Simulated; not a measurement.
Start from HfS₂ in the CdI2 type structure (space group P-3m1, No. 164; a = 3.547 Å, c = 5.577 Å; layered, stacked along the Cartesian z axis).

All numbers come from PBEsol-D3(BJ) (PAW; 420 eV plane waves; without spin-orbit coupling).

Strains are applied to the cell and any free atomic positions relax.

One change was made to it. Results:

The smallest direct gap goes up by 0.13 eV to 1.63 eV; the energy increases by 2.9 meV/atom; the valence-band top at Γ (three highest levels, from the VBM) changes from 0.00, -0.29, -0.29 eV to 0.00, -0.28, -0.28 eV.

Q: Which change produced these results?
A) isotropic strain −1.00 %
B) isotropic strain +0.50 %
C) isotropic strain +1.00 %
D) isotropic strain +2.00 %

A: C, isotropic strain +1.00 %. For comparison, the smallest direct gap in the other runs: isotropic strain −1.00 % gives 1.36 eV; isotropic strain +0.50 % gives 1.57 eV; isotropic strain +2.00 % gives 1.67 eV.

Spin-orbit coupling, missing from the scalar runs, can matter with Hf. Stability against distortions was not tested. The direct gaps above are not the fundamental gap, which is indirect in the unstrained crystal (Γ to L, 0.45 eV); PBEsol tends to underestimate gaps.
